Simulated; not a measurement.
# AlP: Al on a P site (antisite), symmetric start

Consider an 8-atom supercell of AlP in the zinc blende structure (space group F-43m, No. 216; a = 5.479 Å) at its relaxed geometry.

One thing is altered: one P atom is replaced by Al, atoms relaxed at fixed cell.

Calculations: DFT with r2SCAN, PAW potentials and a 500 eV plane-wave cutoff, scalar-relativistic without spin-orbit coupling. k-mesh 5×5×5 (Γ-centred); smearing 0.01 eV (Fermi–Dirac).

| quantity | base | changed | shift |
|---|---|---|---|
| energy gained by relaxation | – | 0.35 eV | – |
| mean distance from the defect site to its nearest host atoms | 2.37 Å | 2.48 Å | +0.11 Å |

Final structure:

```xyz
8
Lattice="-5.4786 0.0000 0.0000 0.0000 0.0000 5.4786 0.0000 5.4786 0.0000" Properties=species:S:1:pos:R:3 pbc="T T T"
Al    -4.1090     1.3697     1.3697
P     -1.3697     4.1090     1.3697
P     -1.3697     1.3697     4.1090
P     -4.1090     4.1090     4.1090
Al    -0.0620    -0.0620    -0.0620
Al    -2.6773     2.8014    -0.0620
Al    -2.6773    -0.0620     2.8014
Al    -0.0620     2.8014     2.8014
```

Cost of the whole job for the changed cell (relaxation, final SCF and bands): roughly 100 core-seconds.

The magnetic state is the one reached from the starting moments; the real material's order can differ, and small cells can't hold many antiferromagnetic ones. The cell is small, so the values are those of an ordered compound at a high defect concentration; dilute-limit values will differ. A case with no gap was solved on a k-mesh chosen for an insulator, which is coarse for it. The defect started on the symmetric site and kept its symmetry, so it may sit on a saddle. The defect cell is spin-polarised and ends with 1.5 μB, a fractional moment that hangs on the mesh and smearing.
